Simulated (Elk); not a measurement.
Convergence study of shifted k-point meshes for Ba (Im-3m, 1 atom in the cell)

```
Ba
1.0
   -2.49745     2.49745     2.49745
    2.49745    -2.49745     2.49745
    2.49745     2.49745    -2.49745
Ba
1
Direct
  0.00000   0.00000   0.00000
```

Level of theory: PBE, all-electron FP-LAPW, Elk's shipped species files, APW+lo basis with extra local orbitals (Elk).

Base settings: xctype = 20; rgkmax = 8; stype = 3; swidth = 0.00367493 Ha; ngridk = 9 9 9; gmaxvr = 14 1/bohr; nxlo = 2; lorbcnd = true; lmaxi = 2.

In this ladder: vkloff = 0.5 0.5 0.5.

Only quantities that move along the ladder and can be compared are tabulated.

Core times come from one kind of shared machine, to one figure; runs under 30 s give none.

The starting cell has typed, rounded lattice constants, without a prior relaxation at this level. Its lattice was rescaled by up to half a per cent. Values depend on the basis (sphere radii, cutoffs, local orbitals), which need not be converged.

Steps (ngridk): 2 2 2; 3 3 3; 4 4 4; 5 5 5; 6 6 6; 7 7 7; 8 8 8; 9 9 9; 10 10 10; 11 11 11; 12 12 12; 13 13 13; 15 15 15; 16 16 16; 18 18 18; 20 20 20; 22 22 22; 25 25 25; 27 27 27; 30 30 30.

What is the coarsest ngridk that holds the free energy within 5 meV/atom of the last step, with all finer ones?

6 6 6; the step before is off by 5.7 meV/atom.

```tsv
ngridk	free energy less the last step's (meV/atom)	core time / last (rough)
2 2 2	348.68	–
3 3 3	-12.41	–
4 4 4	-14.69	–
5 5 5	5.73	–
6 6 6	2.96	–
7 7 7	-2.65	–
8 8 8	0.39	–
9 9 9	0.15	–
10 10 10	-0.27	–
11 11 11	-0.15	–
12 12 12	0.04	–
13 13 13	-0.04	–
15 15 15	0.01	0.2
16 16 16	-0.02	–
18 18 18	0.06	0.3
20 20 20	-0.03	0.3
22 22 22	-0.02	0.5
25 25 25	-0.02	0.7
27 27 27	-0.01	0.6
30 30 30	0.00	1
```
